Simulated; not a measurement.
Start of a relaxation of AlN 15R (hchhh) (a stacking that need not occur in nature):

```xyz
30
Lattice="3.1135 0.0000 0.0000 -1.5567 2.6963 0.0000 0.0000 0.0000 38.1321" Properties=species:S:1:pos:R:3 pbc="T T T"
Al     0.0000     0.0000     0.0000
N      0.0000     0.0000     1.9066
Al     0.0000     3.5951     2.5421
N      0.0000     3.5951     4.4487
Al     0.0000     1.7976     5.0843
N      0.0000     1.7976     6.9909
Al     0.0000     3.5951     7.6264
N      0.0000     3.5951     9.5330
Al     0.0000     1.7976    10.1685
N      0.0000     1.7976    12.0752
Al     0.0000     3.5951    12.7107
N      0.0000     3.5951    14.6173
Al     0.0000     1.7976    15.2528
N      0.0000     1.7976    17.1594
Al     0.0000     0.0000    17.7950
N      0.0000     0.0000    19.7016
Al     0.0000     1.7976    20.3371
N      0.0000     1.7976    22.2437
Al     0.0000     0.0000    22.8792
N      0.0000     0.0000    24.7858
Al     0.0000     1.7976    25.4214
N      0.0000     1.7976    27.3280
Al     0.0000     0.0000    27.9635
N      0.0000     0.0000    29.8701
Al     0.0000     3.5951    30.5057
N      0.0000     3.5951    32.4123
Al     0.0000     0.0000    33.0478
N      0.0000     0.0000    34.9544
Al     0.0000     3.5951    35.5899
N      0.0000     3.5951    37.4965
```

All values below come from PBE (plane waves to 420 eV, PAW). No spin–orbit coupling. Its k-point mesh 9×9×1, Fermi–Dirac width 0.01 eV.

Held fixed: nothing of the cell; free forces relaxed under 0.01 eV/Å.

### Question
What does it relax into, and how much energy is released?

### Answer
The energy falls by 0.059 eV, and the end has space group R3m, which the start had and the run cannot lower.

```xyz
30
Lattice="3.1261 0.0000 0.0000 -1.5631 2.7073 0.0000 0.0000 0.0000 37.7610" Properties=species:S:1:pos:R:3 pbc="T T T"
Al     0.0000     0.0000    -0.0171
N      0.0000     0.0000     1.8935
Al     0.0000     3.6097     2.4960
N      0.0000     3.6097     4.4186
Al     0.0000     1.8049     5.0321
N      0.0000     1.8049     6.9421
Al     0.0000     3.6097     7.5441
N      0.0000     3.6097     9.4546
Al     0.0000     1.8049    10.0570
N      0.0000     1.8049    11.9674
Al     0.0000     3.6097    12.5699
N      0.0000     3.6097    14.4805
Al     0.0000     1.8049    15.0830
N      0.0000     1.8049    17.0055
Al     0.0000     0.0000    17.6191
N      0.0000     0.0000    19.5291
Al     0.0000     1.8049    20.1311
N      0.0000     1.8049    22.0416
Al     0.0000     0.0000    22.6440
N      0.0000     0.0000    24.5544
Al     0.0000     1.8049    25.1569
N      0.0000     1.8049    27.0675
Al     0.0000     0.0000    27.6700
N      0.0000     0.0000    29.5925
Al     0.0000     3.6097    30.2061
N      0.0000     3.6097    32.1161
Al     0.0000     0.0000    32.7181
N      0.0000     0.0000    34.6286
Al     0.0000     3.6097    35.2310
N      0.0000     3.6097    37.1414
```
